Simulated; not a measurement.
This concerns the energy change from cell B to cell A (Se taken out, in a slab cell with 25 atoms a plane). Reaction: cell B → cell A + Se (P3₁21). The sign is products less reactants.

Cell A: a layer of WSe2 (P6₃/mmc), 74 atoms, hexagonal cell of 16.40 Å (232.8 Å²), symmetry P3m1 within 0.02 Å, 3.6 Å thick under 16 Å of vacuum, in-plane vectors held at the crystal's; planes from bottom to top: Se25 | W25 | Se24; Se missing from the crystal's sites; spin state with PBE: run without spin, k-point mesh 2×2×1.
```yaml
crystal:
  lattice:
    - [16.39531, 0.00000, 0.00000]
    - [-8.19765, 14.19875, 0.00000]
    - [0.00000, 0.00000, 19.14343]
  atoms:
    - { symbol: Se, position: [0.13353, 0.06643, 0.41324] }
    - { symbol: W, position: [0.06727, 0.13377, 0.50087] }
    - { symbol: Se, position: [0.13484, 0.06853, 0.58925] }
    - { symbol: Se, position: [0.13307, 0.26653, 0.41209] }
    - { symbol: W, position: [0.06727, 0.33350, 0.50087] }
    - { symbol: Se, position: [0.13662, 0.26831, 0.58786] }
    - { symbol: Se, position: [0.13353, 0.46711, 0.41324] }
    - { symbol: W, position: [0.06647, 0.53294, 0.50190] }
    - { symbol: Se, position: [0.13484, 0.46631, 0.58925] }
    - { symbol: Se, position: [0.13337, 0.66675, 0.41434] }
    - { symbol: W, position: [0.06620, 0.73310, 0.50220] }
    - { symbol: Se, position: [0.13308, 0.66617, 0.59018] }
    - { symbol: Se, position: [0.13337, 0.86663, 0.41434] }
    - { symbol: W, position: [0.06647, 0.93353, 0.50190] }
    - { symbol: Se, position: [0.13308, 0.86692, 0.59018] }
    - { symbol: Se, position: [0.33308, 0.06617, 0.41324] }
    - { symbol: W, position: [0.26799, 0.13476, 0.50058] }
    - { symbol: Se, position: [0.33439, 0.06878, 0.58938] }
    - { symbol: Se, position: [0.33465, 0.26640, 0.41014] }
    - { symbol: W, position: [0.26925, 0.33462, 0.49812] }
    - { symbol: Se, position: [0.34091, 0.27400, 0.58565] }
    - { symbol: Se, position: [0.33465, 0.46825, 0.41014] }
    - { symbol: W, position: [0.26799, 0.53322, 0.50058] }
    - { symbol: Se, position: [0.34091, 0.46691, 0.58565] }
    - { symbol: Se, position: [0.33308, 0.66692, 0.41324] }
    - { symbol: W, position: [0.26690, 0.73310, 0.50220] }
    - { symbol: Se, position: [0.33439, 0.66561, 0.58938] }
    - { symbol: Se, position: [0.33325, 0.86663, 0.41434] }
    - { symbol: W, position: [0.26690, 0.93380, 0.50220] }
    - { symbol: Se, position: [0.33383, 0.86692, 0.59018] }
    - { symbol: Se, position: [0.53289, 0.06643, 0.41324] }
    - { symbol: W, position: [0.46678, 0.13476, 0.50058] }
    - { symbol: Se, position: [0.53369, 0.06853, 0.58925] }
    - { symbol: Se, position: [0.53175, 0.26640, 0.41014] }
    - { symbol: W, position: [0.47125, 0.34249, 0.49459] }
    - { symbol: Se, position: [0.53309, 0.27400, 0.58565] }
    - { symbol: Se, position: [0.53333, 0.46667, 0.40093] }
    - { symbol: W, position: [0.47125, 0.52875, 0.49459] }
    - { symbol: Se, position: [0.53175, 0.66535, 0.41014] }
    - { symbol: W, position: [0.46678, 0.73201, 0.50058] }
    - { symbol: Se, position: [0.53309, 0.65909, 0.58565] }
    - { symbol: Se, position: [0.53289, 0.86647, 0.41324] }
    - { symbol: W, position: [0.46706, 0.93353, 0.50190] }
    - { symbol: Se, position: [0.53369, 0.86516, 0.58925] }
    - { symbol: Se, position: [0.73324, 0.06662, 0.41306] }
    - { symbol: W, position: [0.66650, 0.13377, 0.50087] }
    - { symbol: Se, position: [0.73305, 0.06652, 0.58890] }
    - { symbol: Se, position: [0.73347, 0.26653, 0.41209] }
    - { symbol: W, position: [0.66538, 0.33462, 0.49812] }
    - { symbol: Se, position: [0.73169, 0.26831, 0.58786] }
    - { symbol: Se, position: [0.73360, 0.46825, 0.41014] }
    - { symbol: W, position: [0.65751, 0.52875, 0.49459] }
    - { symbol: Se, position: [0.72600, 0.46691, 0.58565] }
    - { symbol: Se, position: [0.73360, 0.66535, 0.41014] }
    - { symbol: W, position: [0.66538, 0.73075, 0.49812] }
    - { symbol: Se, position: [0.72600, 0.65909, 0.58565] }
    - { symbol: Se, position: [0.73347, 0.86693, 0.41209] }
    - { symbol: W, position: [0.66650, 0.93273, 0.50087] }
    - { symbol: Se, position: [0.73169, 0.86338, 0.58786] }
    - { symbol: Se, position: [0.93338, 0.06662, 0.41306] }
    - { symbol: W, position: [0.86667, 0.13333, 0.50101] }
    - { symbol: Se, position: [0.93348, 0.06652, 0.58890] }
    - { symbol: Se, position: [0.93338, 0.26676, 0.41306] }
    - { symbol: W, position: [0.86623, 0.33350, 0.50087] }
    - { symbol: Se, position: [0.93348, 0.26695, 0.58890] }
    - { symbol: Se, position: [0.93357, 0.46711, 0.41324] }
    - { symbol: W, position: [0.86524, 0.53322, 0.50058] }
    - { symbol: Se, position: [0.93147, 0.46631, 0.58925] }
    - { symbol: Se, position: [0.93383, 0.66692, 0.41324] }
    - { symbol: W, position: [0.86524, 0.73201, 0.50058] }
    - { symbol: Se, position: [0.93122, 0.66561, 0.58938] }
    - { symbol: Se, position: [0.93357, 0.86647, 0.41324] }
    - { symbol: W, position: [0.86623, 0.93273, 0.50087] }
    - { symbol: Se, position: [0.93147, 0.86516, 0.58925] }
```

Cell B: a layer of WSe2 (P6₃/mmc), 75 atoms, hexagonal cell of 16.40 Å (232.8 Å²), symmetry P-6m2 within 0.02 Å, 3.4 Å thick under 16 Å of vacuum, in-plane vectors held at the crystal's; planes from bottom to top: Se25 | W25 | Se25; all atoms within 0.5 Å of the crystal's sites, so no reconstruction; spin state with PBE: run without spin, k-point mesh 2×2×1.
```yaml
crystal:
  lattice:
    - [16.39531, 0.00000, 0.00000]
    - [-8.19765, 14.19875, 0.00000]
    - [0.00000, 0.00000, 19.14343]
  atoms:
    - { symbol: Se, position: [0.13333, 0.06667, 0.41190] }
    - { symbol: W, position: [0.06667, 0.13333, 0.50000] }
    - { symbol: Se, position: [0.13333, 0.06667, 0.58810] }
    - { symbol: Se, position: [0.13333, 0.26667, 0.41190] }
    - { symbol: W, position: [0.06667, 0.33333, 0.50000] }
    - { symbol: Se, position: [0.13333, 0.26667, 0.58810] }
    - { symbol: Se, position: [0.13333, 0.46667, 0.41190] }
    - { symbol: W, position: [0.06667, 0.53333, 0.50000] }
    - { symbol: Se, position: [0.13333, 0.46667, 0.58810] }
    - { symbol: Se, position: [0.13333, 0.66667, 0.41190] }
    - { symbol: W, position: [0.06667, 0.73333, 0.50000] }
    - { symbol: Se, position: [0.13333, 0.66667, 0.58810] }
    - { symbol: Se, position: [0.13333, 0.86667, 0.41190] }
    - { symbol: W, position: [0.06667, 0.93333, 0.50000] }
    - { symbol: Se, position: [0.13333, 0.86667, 0.58810] }
    - { symbol: Se, position: [0.33333, 0.06667, 0.41190] }
    - { symbol: W, position: [0.26667, 0.13333, 0.50000] }
    - { symbol: Se, position: [0.33333, 0.06667, 0.58810] }
    - { symbol: Se, position: [0.33333, 0.26667, 0.41190] }
    - { symbol: W, position: [0.26667, 0.33333, 0.50000] }
    - { symbol: Se, position: [0.33333, 0.26667, 0.58810] }
    - { symbol: Se, position: [0.33333, 0.46667, 0.41190] }
    - { symbol: W, position: [0.26667, 0.53333, 0.50000] }
    - { symbol: Se, position: [0.33333, 0.46667, 0.58810] }
    - { symbol: Se, position: [0.33333, 0.66667, 0.41190] }
    - { symbol: W, position: [0.26667, 0.73333, 0.50000] }
    - { symbol: Se, position: [0.33333, 0.66667, 0.58810] }
    - { symbol: Se, position: [0.33333, 0.86667, 0.41190] }
    - { symbol: W, position: [0.26667, 0.93333, 0.50000] }
    - { symbol: Se, position: [0.33333, 0.86667, 0.58810] }
    - { symbol: Se, position: [0.53333, 0.06667, 0.41190] }
    - { symbol: W, position: [0.46667, 0.13333, 0.50000] }
    - { symbol: Se, position: [0.53333, 0.06667, 0.58810] }
    - { symbol: Se, position: [0.53333, 0.26667, 0.41190] }
    - { symbol: W, position: [0.46667, 0.33333, 0.50000] }
    - { symbol: Se, position: [0.53333, 0.26667, 0.58810] }
    - { symbol: Se, position: [0.53333, 0.46667, 0.41190] }
    - { symbol: W, position: [0.46667, 0.53333, 0.50000] }
    - { symbol: Se, position: [0.53333, 0.46667, 0.58810] }
    - { symbol: Se, position: [0.53333, 0.66667, 0.41190] }
    - { symbol: W, position: [0.46667, 0.73333, 0.50000] }
    - { symbol: Se, position: [0.53333, 0.66667, 0.58810] }
    - { symbol: Se, position: [0.53333, 0.86667, 0.41190] }
    - { symbol: W, position: [0.46667, 0.93333, 0.50000] }
    - { symbol: Se, position: [0.53333, 0.86667, 0.58810] }
    - { symbol: Se, position: [0.73333, 0.06667, 0.41190] }
    - { symbol: W, position: [0.66667, 0.13333, 0.50000] }
    - { symbol: Se, position: [0.73333, 0.06667, 0.58810] }
    - { symbol: Se, position: [0.73333, 0.26667, 0.41190] }
    - { symbol: W, position: [0.66667, 0.33333, 0.50000] }
    - { symbol: Se, position: [0.73333, 0.26667, 0.58810] }
    - { symbol: Se, position: [0.73333, 0.46667, 0.41190] }
    - { symbol: W, position: [0.66667, 0.53333, 0.50000] }
    - { symbol: Se, position: [0.73333, 0.46667, 0.58810] }
    - { symbol: Se, position: [0.73333, 0.66667, 0.41190] }
    - { symbol: W, position: [0.66667, 0.73333, 0.50000] }
    - { symbol: Se, position: [0.73333, 0.66667, 0.58810] }
    - { symbol: Se, position: [0.73333, 0.86667, 0.41190] }
    - { symbol: W, position: [0.66667, 0.93333, 0.50000] }
    - { symbol: Se, position: [0.73333, 0.86667, 0.58810] }
    - { symbol: Se, position: [0.93333, 0.06667, 0.41190] }
    - { symbol: W, position: [0.86667, 0.13333, 0.50000] }
    - { symbol: Se, position: [0.93333, 0.06667, 0.58810] }
    - { symbol: Se, position: [0.93333, 0.26667, 0.41190] }
    - { symbol: W, position: [0.86667, 0.33333, 0.50000] }
    - { symbol: Se, position: [0.93333, 0.26667, 0.58810] }
    - { symbol: Se, position: [0.93333, 0.46667, 0.41190] }
    - { symbol: W, position: [0.86667, 0.53333, 0.50000] }
    - { symbol: Se, position: [0.93333, 0.46667, 0.58810] }
    - { symbol: Se, position: [0.93333, 0.66667, 0.41190] }
    - { symbol: W, position: [0.86667, 0.73333, 0.50000] }
    - { symbol: Se, position: [0.93333, 0.66667, 0.58810] }
    - { symbol: Se, position: [0.93333, 0.86667, 0.41190] }
    - { symbol: W, position: [0.86667, 0.93333, 0.50000] }
    - { symbol: Se, position: [0.93333, 0.86667, 0.58810] }
```

Reference: Se (P3₁21), 3 atoms in the cell, k-point mesh 12×12×8 on the run's own vectors. Conventional cell: a = b = 4.0658 Å, c = 5.1300 Å, α = β = 90.00°, γ = 120.00°.

Plane-wave PAW calculations with the program, its PAW set soft_1, cutoff 420 eV. The structures are at rest with PBE+D3(BJ), within the held lattices. Neutral cells; Fermi-Dirac smearing of at most 0.05 eV in the solids, energies taken to zero width. Larger cells are relaxed from a start prepared with the learned potential CHGNet, on a coarser mesh till forces fall under 0.03 eV/Å, which some starts already meet. Space groups of crystals are read within 0.01 Å. No zero-point or thermal terms. No structure search was made; lower ones may exist. Spin-orbit coupling is left out. No Hubbard U is applied. Cell A has symmetry P3m1 within 0.02 Å and got no random move, so less symmetric positions, which may lie lower, weren't tried.

Problem. Predict the value from PBE+D3(BJ).

Solution. 2.73 eV, for cell B → cell A + Se (P3₁21).
